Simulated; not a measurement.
**Response to strain in CdS**

The parent structure is CdS in the zinc blende structure (space group F-43m, No. 216; a = 5.8242 Å).

Strains are applied to the cell and any free atomic positions relax.

All numbers come from PBEsol/PAW, no spin-orbit coupling.

```json
[
 {"isotropic strain (%)": "-3", "band gap (eV)": "1.19"},
 {"isotropic strain (%)": "-1.5", "band gap (eV)": "?"},
 {"isotropic strain (%)": "-1", "band gap (eV)": "1.07"},
 {"isotropic strain (%)": "-0.5", "band gap (eV)": "1.04"},
 {"isotropic strain (%)": "0", "band gap (eV)": "1.01"},
 {"isotropic strain (%)": "0.5", "band gap (eV)": "0.98"},
 {"isotropic strain (%)": "1", "band gap (eV)": "0.95"},
 {"isotropic strain (%)": "1.5", "band gap (eV)": "0.92"},
 {"isotropic strain (%)": "3", "band gap (eV)": "0.83"}
]
```

### Question
Fit E_g = E₀ + Dε (ε in %) to the rows shown and predict the withheld row.

### Answer
Least squares on the printed values gives E₀ = 1.01 eV, D = -60.0 meV per % of strain (largest residual 0.00 eV); this predicts 1.10 eV, and the run gives 1.10 eV, in agreement.

No phonon test of stability was made.
